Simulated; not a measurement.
The starting structures come from a database of crystals and need not be the phases stable at ambient conditions.

 Where the default PAW files enter, the runs use the earlier of the program's two default sets.

# Evanescent states of LiBH4 (P6_3mc, not sure to be the ambient phase, 12 atoms a cell, 8.6 Å³ an atom) along the normal of (001)

All values below come from r2SCAN (plane waves, PAW).

No gap correction and no spin-orbit coupling; mid-gap values are interpolated between computed energies.

Energies count from the valence-band top; κ is the least over a 12×12 mesh across the current.

```csv
E (eV),κ (1/Å),where
0.17,0.206,Γ
0.49,0.287,Γ
0.82,0.343,Γ
1.16,0.385,Γ
1.49,0.418,Γ
1.81,[?],Γ
2.15,[?],Γ
2.48,[?],Γ
2.81,[?],Γ
3.13,[?],Γ
3.46,[?],Γ
3.79,[?],Γ
4.12,[?],Γ
4.46,[?],Γ
4.79,[?],Γ
5.12,[?],off Γ
5.45,[?],off Γ
5.78,0.447,off Γ
6.11,0.411,off Γ
6.43,0.367,off Γ
6.76,0.307,off Γ
7.09,0.210,off Γ
```

Question: Some entries are withheld; supply them.

Answer: 
- 1.81, κ (1/Å): 0.444
- 2.15, κ (1/Å): 0.466
- 2.48, κ (1/Å): 0.483
- 2.81, κ (1/Å): 0.497
- 3.13, κ (1/Å): 0.508
- 3.46, κ (1/Å): 0.515
- 3.79, κ (1/Å): 0.520
- 4.12, κ (1/Å): 0.523
- 4.46, κ (1/Å): 0.522
- 4.79, κ (1/Å): 0.519
- 5.12, κ (1/Å): 0.502
- 5.45, κ (1/Å): 0.477
